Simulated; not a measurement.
The starting structures come from a database of crystals and need not be the phases stable at ambient conditions.

Evanescent states of HfSe2 (P-3m1, CdI2 type, 3 atoms a cell, 24.3 Å³ an atom, 2 GPa at this level) along the normal of (111)

Level of theory: r2SCAN (plane waves, PAW).

The gap is the functional's own. No spin-orbit coupling. Mid-gap values are those at the computed energy nearest the middle.

Energies count from the valence-band top; κ is the least over a 6×6 mesh across the current.

| E (eV) | κ (1/Å) | where |
|---|---|---|
| 0.03 | 0.044 | Γ |
| 0.07 | 0.060 | Γ |
| 0.12 | 0.072 | Γ |
| 0.17 | 0.082 | Γ |
| 0.23 | 0.090 | Γ |
| 0.28 | 0.097 | Γ |
| 0.33 | 0.103 | Γ |
| 0.38 | 0.100 | Γ |
| 0.42 | 0.089 | Γ |
| 0.47 | 0.075 | Γ |
| 0.53 | 0.056 | Γ |
| 0.57 | 0.020 | Γ |

**Question.** How thick must the barrier be to attenuate the transmission by 10^6 when the electrodes' Fermi level lies at 0.33 eV, and what attenuation does that film give at 0.47 eV?

**Answer.** d = 6 ln 10 / (2 × 0.103) = 67.1 Å. At 0.47 eV it gives 6 × 0.075/0.103 = 4.4 decades.
